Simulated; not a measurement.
**Step by step: energy of configuration A over configuration B**

Subject: the energy of configuration A over configuration B. The value is E(A) − E(B).

A: a slab of SnO2 (rutile, P4₂/mnm) cut along (110), 55 atoms, rectangular cell of 9.71 × 6.83 Å (66.3 Å²), symmetry Pmm2, 10.9 Å thick under 17 Å of vacuum, in-plane vectors held at the crystal's; planes from bottom to top: O3 | Sn6O6 | O3 × 2 | Sn6O6 | O3 × 2 | Sn6O6 | O3 | O; added, foreign or displaced atoms, above the top plane: O bound to 1 O at 1.32 Å; partly filled levels (a metallic host or states in the gap) with PBE; spin state with PBE: parallel moments, net moment 0.9 μB a cell.

B: a slab of SnO2 (rutile, P4₂/mnm) cut along (110), 55 atoms, rectangular cell of 9.71 × 6.83 Å (66.3 Å²), symmetry Pmm2, 9.7 Å thick under 16 Å of vacuum, in-plane vectors held at the crystal's; planes from bottom to top: O3 | Sn6O6 | O3 × 2 | Sn6O6 | O3 × 2 | Sn6O6 | O4, its two faces unlike (dipole correction applied); added, foreign or displaced atoms, within the planes: O2 bound through O to 2 Sn at 2.25 Å; partly filled levels (a metallic host or states in the gap) with PBE; spin state with PBE: run without spin.

Method: PAW, neutral cells at 0 K with nuclei at rest, on structures from PBE. The program runs with its default PAW set. Other levels take these structures. The lattices are those relaxed with PBE, so at other levels the solids can be strained. Larger cells are relaxed from a start prepared with the learned potential CHGNet, on a coarser mesh till forces fall under 0.03 eV/Å, which some starts already meet. A dispersion term (D3(BJ), or D4 for r2SCAN) was computed beside these levels and is taken off wherever the name lacks it. Spin-orbit coupling is left out. A's spin state is the one reached from its starting moments, not a proven ground state. B was run only without spin although its levels are partly filled, so a spin-polarised state of B may lie lower, and A's lead over B may be overstated. Cell B has symmetry Pmm2 and got no random move, so less symmetric positions, which may lie lower, weren't tried.

Total energies of the cells in eV, at zero smearing width. They compare only within one column; the weights balance every element.

| cell | atoms | weight | r2SCAN |
|---|---|---|---|
| A: SnO2(110) slab with O added or displaced | 55 | +1 | -129724.42608 |
| B: SnO2(110) slab with O2 added or displaced | 55 | −1 | -129723.93524 |

r2SCAN: (-129724.42608) − (-129723.93524) = -0.491 eV.

What follows from the r2SCAN value: A as computed lies below B as computed. Since B was held without spin and in a symmetric position, the value isn't fit for an equilibrium ratio of the two.
